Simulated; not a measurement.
Take MgTe in the zinc blende structure (space group F-43m, No. 216; a = 6.439 Å) as the base. Axes: x, y, z lie along the cube axes.

Structures relaxed with PBEsol (plane waves to 420 eV, PAW, without spin-orbit coupling).

Base:

Simulated powder pattern, Cu Kα1, λ = 1.54056 Å (kinematic, ideal powder, no thermal factors, no anomalous dispersion; the 8 strongest lines at most, above 2 %, up to 2θ = 90°):

| 2θ (°) | I/Imax (%) | hkl |
|---|---|---|
| 23.92 | 100 | (111) |
| 27.68 | 31 | (200) |
| 39.55 | 55 | (220) |
| 46.75 | 49 | (311) |
| 62.86 | 20 | (331) |
| 64.68 | 11 | (420) |
| 71.75 | 18 | (422) |
| 76.86 | 15 | (333) |

It is then changed as follows: compressive biaxial strain of 2.00 % in the plane normal to [001], as in epitaxy on a mismatched substrate; the out-of-plane cell vector and the atoms relax.

After the change:

Simulated powder pattern, Cu Kα1, λ = 1.54056 Å (kinematic, ideal powder, no thermal factors, no anomalous dispersion; the 8 strongest lines at most, above 2 %, up to 2θ = 90°):

```
2θ (°)  I/Imax (%)    hkl
------  ----------  -----
24.04          100  (111)
28.26           20  (200)
39.45           38  (220)
40.39           18  (202)
45.89           17  (131)
47.56           31  (311)
62.77           13  (331)
72.82           12  (422)
```

The indices refer to the base's conventional cell; one index is shown for lines that coincide. The space group is now I-4m2 (No. 119).

No phonon test of stability was made.

The program is an electronic-structure code.
